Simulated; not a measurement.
Starting structure for a constructed model of the (100) surface of fcc Pt, a pseudomorphic layer of Zr in the host's stacking (bottom of the slab: a bare face, its two planes held).

```xyz
7
Lattice="2.8072 0.0000 0.0000 0.0000 2.8072 0.0000 0.0000 0.0000 28.5000" Properties=species:S:1:pos:R:3 pbc="T T T"
Pt     1.4036     1.4036     8.0135
Pt     0.0000     0.0000     9.9985
Pt     1.4036     1.4036    11.9835
Pt     0.0000     0.0000    13.9685
Pt     1.4036     1.4036    15.9535
Pt     0.0000     0.0000    17.9385
Zr     1.4036     1.4036    20.4865
```

Method: PBE (plane waves to 420 eV, PAW).

Slab: 7 atoms, 12.5 Å thick at the start; k 13x13x1, smearing 0.1 eV, dipole-corrected; 2 atoms held, the rest relaxed; held to the start's symmetry, so lower structures may exist; no spin, no spin-orbit, no U. Held atoms (counted from 1): 1, 2.

**Question.** Which atoms move most when this structure relaxes, how far, and what energy is gained?

**Answer.** the energy falls by 0.51 eV. It is one candidate, not shown to be the stable structure of the face. Moves over a fifth of the largest (Å, atoms counted from 1):

```json
[
 {"atom": "Zr7", "Δx": "0.00", "Δy": "0.00", "Δz": "-0.41"}
]
```

Path of the relaxation:

```json
[
 {"step": "1", "E − E_final (eV)": "0.506", "largest force component (eV/Å)": "1.817"},
 {"step": "2", "E − E_final (eV)": "0.057", "largest force component (eV/Å)": "0.708"},
 {"step": "3", "E − E_final (eV)": "0.012", "largest force component (eV/Å)": "0.278"},
 {"step": "4", "E − E_final (eV)": "0.000", "largest force component (eV/Å)": "0.017"},
 {"step": "5", "E − E_final (eV)": "0.000", "largest force component (eV/Å)": "0.017"}
]
```
